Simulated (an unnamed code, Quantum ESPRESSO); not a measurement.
# LiLaO3 (Pm-3m, 5 atoms in the cell) computed with different codes at matched settings

Self-consistent single point, held non-magnetic in both codes. The formula leaves holes in the O 2p bands, so a magnetic state could lie lower; none was tried.

```
LiLaO3
1.0
    3.82263     0.00000     0.00000
    0.00000     3.82263     0.00000
    0.00000     0.00000     3.82263
Li La O
1 1 3
Direct
  0.50000   0.50000   0.50000
  0.00000   0.00000   0.00000
  0.50000   0.50000   0.00000
  0.00000   0.50000   0.50000
  0.50000   0.00000   0.50000
```

Shared settings, as the unnamed code writes them: kpoints.mp_grid.grid = 6 6 6; magnetization.spin_orbit = true; scf.occupations.method = fermi_dirac; scf.occupations.width = 0.0073 Ry. Potentials and cutoffs stand in the table.

```csv
code,model,pressure (GPa),cutoff
unnamed code,"PBEsol with spin-orbit coupling, PAW files made with PBE",-8.24,default
Quantum ESPRESSO,"PBEsol, spin-orbit coupling, PseudoDojo fully relativistic norm-conserving (PBESOL) pseudopotentials",-7.88,110 Ry
```

The spread over the programs that give each value: pressure within 0.36 GPa.

The unnamed code's pressure is given at a fixed set of plane waves, as the other plane-wave codes print theirs; with its correction for the finite basis it is -7.77 GPa (the shift of 0.47 GPa shows how far the cutoff is from converged).

The starting cell comes from a database of computed structures (which also holds hypothetical and non-ambient phases and stackings), without a prior relaxation at this level.

Left out of this page: Elk, FLEUR and SIESTA (not drawn, or without a comparable value).

Keys are those of the unnamed code.
